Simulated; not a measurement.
A geometry from early in the relaxation of the (0001) surface of alpha quartz in its 1x1 cell (cut with top plane Si, bottom plane Si), relaxed from an ideal cut (the real face may reconstruct), outermost plane spacing 0.71 Å in the ideal cut (one of several cuts of this face), with 1 Si a cell over the bulk's ratio, from a spin-polarised start.

Host crystal: alpha quartz, with a band gap (PBE, scalar-relativistic without spin-orbit coupling).

```
CELL_PARAMETERS angstrom
      5.02113     0.00000     0.00000
     -2.51056     4.34842     0.00000
      0.00000     0.00000    27.50000
ATOMIC_POSITIONS crystal
  Si 0.47690 0.47244 0.29831
  O  0.16056 0.41485 0.32513
  O  0.74357 0.58285 0.34045
  Si 0.00087 0.52345 0.36645
  O  0.25632 0.84183 0.39203
  O  0.84187 0.25570 0.40761
  Si 0.52390 0.00039 0.43322
  O  0.58571 0.74463 0.45888
  O  0.41478 0.15917 0.47434
  Si 0.47681 0.47680 0.50000
  O  0.15917 0.41478 0.52566
  O  0.74463 0.58571 0.54112
  Si 0.00039 0.52390 0.56678
  O  0.25571 0.84188 0.59239
  O  0.84183 0.25633 0.60797
  Si 0.52345 0.00087 0.63355
  O  0.58285 0.74357 0.65955
  O  0.41485 0.16056 0.67487
  Si 0.47244 0.47690 0.70169
```

Model: 19-atom slab, O12Si7, 11.0 Å thick at the start, 6x6x1 mesh, Fermi-Dirac 0.025 eV, dipole correction, one frame; held to the start's symmetry, so lower structures may exist; spin-polarised from one start with parallel moments (other orders not tried), no spin-orbit, no U.

**Question.** Which of the free atoms feel forces over three tenths of the largest in PBE, and what are they?

**Answer.** 

```
atom  Fx (eV/Å)     Fy     Fz
----  ---------  -----  -----
Si1        0.21  -0.25  -1.21
Si19      -0.32   0.05   1.21
O3         0.11   0.11   0.64
O17        0.04   0.15  -0.64
O2        -0.27   0.14   0.39
O18        0.26  -0.16  -0.39
```
